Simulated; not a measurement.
Start of a relaxation of (Ge,Sn) alloy cell SnGe (diamond start), prepared with a machine-learned potential:

```yaml
crystal:
  lattice:
    - [0.00554, 6.21241, 6.21241]
    - [6.21794, 0.00000, 6.21794]
    - [6.21794, 6.21794, 0.00000]
  atoms:
    - { symbol: Sn, position: [0.01003, 0.99666, 0.99666] }
    - { symbol: Sn, position: [0.01003, 0.99666, 0.49666] }
    - { symbol: Sn, position: [0.01003, 0.49666, 0.99666] }
    - { symbol: Sn, position: [0.01003, 0.49666, 0.49666] }
    - { symbol: Ge, position: [0.49032, 0.00323, 0.00323] }
    - { symbol: Ge, position: [0.49032, 0.00323, 0.50323] }
    - { symbol: Ge, position: [0.49032, 0.50323, 0.00323] }
    - { symbol: Ge, position: [0.49032, 0.50323, 0.50323] }
    - { symbol: Ge, position: [0.13468, 0.12177, 0.12177] }
    - { symbol: Ge, position: [0.13468, 0.12177, 0.62177] }
    - { symbol: Ge, position: [0.13468, 0.62177, 0.12177] }
    - { symbol: Ge, position: [0.13468, 0.62177, 0.62177] }
    - { symbol: Sn, position: [0.61497, 0.12834, 0.12834] }
    - { symbol: Sn, position: [0.61497, 0.12834, 0.62834] }
    - { symbol: Sn, position: [0.61497, 0.62834, 0.12834] }
    - { symbol: Sn, position: [0.61497, 0.62834, 0.62834] }
```

Level of theory: PBE (plane waves to 420 eV, PAW). No spin–orbit coupling. Its k-point mesh 4×4×4, Fermi–Dirac width 0.01 eV.

Held fixed: nothing of the cell; free forces relaxed under 0.03 eV/Å.

Question: What does it relax into, and how much energy is released?

Answer: The energy falls by 0.055 eV, and the end has space group R-3m, which the start had and the run cannot lower.

```yaml
crystal:
  lattice:
    - [0.00229, 6.21554, 6.21554]
    - [6.21782, 0.00000, 6.21782]
    - [6.21782, 6.21782, 0.00000]
  atoms:
    - { symbol: Sn, position: [0.01357, 0.99548, 0.99548] }
    - { symbol: Sn, position: [0.01357, 0.99548, 0.49548] }
    - { symbol: Sn, position: [0.01357, 0.49548, 0.99548] }
    - { symbol: Sn, position: [0.01357, 0.49548, 0.49548] }
    - { symbol: Ge, position: [0.48669, 0.00444, 0.00444] }
    - { symbol: Ge, position: [0.48669, 0.00444, 0.50444] }
    - { symbol: Ge, position: [0.48669, 0.50444, 0.00444] }
    - { symbol: Ge, position: [0.48669, 0.50444, 0.50444] }
    - { symbol: Ge, position: [0.13831, 0.12056, 0.12056] }
    - { symbol: Ge, position: [0.13831, 0.12056, 0.62056] }
    - { symbol: Ge, position: [0.13831, 0.62056, 0.12056] }
    - { symbol: Ge, position: [0.13831, 0.62056, 0.62056] }
    - { symbol: Sn, position: [0.61143, 0.12952, 0.12952] }
    - { symbol: Sn, position: [0.61143, 0.12952, 0.62952] }
    - { symbol: Sn, position: [0.61143, 0.62952, 0.12952] }
    - { symbol: Sn, position: [0.61143, 0.62952, 0.62952] }
```
